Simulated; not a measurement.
Pressure series in YNi2B2C

Start from YNi2B2C (space group I4/mmm, No. 139; a = 3.502 Å, c = 10.330 Å; non-magnetic; a cell from a computed database, its experimental status unchecked).

Cell and atoms are relaxed at each pressure.

All numbers come from PBEsol (PAW, spin-orbit coupling left out).

```
P (GPa)  V (Å³/atom)
-------  -----------
-1.99         10.663
-0.99         10.608
0.30          10.539
0.70          10.518
1.50          10.477
2.99          10.402
5.00          10.306
7.50          10.193
9.99          10.086
```

Q: Fit a third-order Birch–Murnaghan equation of state.

A: Least squares on P(V) = (3B₀/2)[(V₀/V)^(7/3) − (V₀/V)^(5/3)]·[1 + (3/4)(B₀′ − 4)((V₀/V)^(2/3) − 1)] gives V₀ = 10.55 Å³/atom, B₀ = 200 GPa and B₀′ = 4.2.

Load acts through the strain it causes; cell and atoms are relaxed under it. Whether these cells are dynamically stable was not tested. Competing high-pressure phases were not computed. Seeded moments were not kept for the base. The final runs are not spin-polarised. An odd electron count without spin: YNi2B2C.
